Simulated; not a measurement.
Take MgAu in the CsCl type structure (space group Pm-3m, No. 221; a = 3.2584 Å; relaxed with 0.1 eV smearing) as the base. Axes: x, y, z lie along the cube axes.

The values are results of PBEsol/PAW, scalar-relativistic without spin-orbit coupling, not measurements.

Base values:

| Property | Value |
|---|---|
| Shortest interatomic distance | 2.822 Å |
| Pressure | 0.0 GPa |

Now apply this change: a pure shear with ε_xy = ε_yx = 0.0034, atoms relaxed at fixed cell.

Question: What does the calculation give for the shortest interatomic distance, energy relative to the base and pressure after the change?

Answer: The shortest interatomic distance drops by 0.0064 Å to 2.815 Å; the energy is nearly the same; the pressure (mean of the normal stresses, compression positive) is still 0.0 GPa.

The cells carry an imposed strain or load. Whether these cells are dynamically stable was not tested.
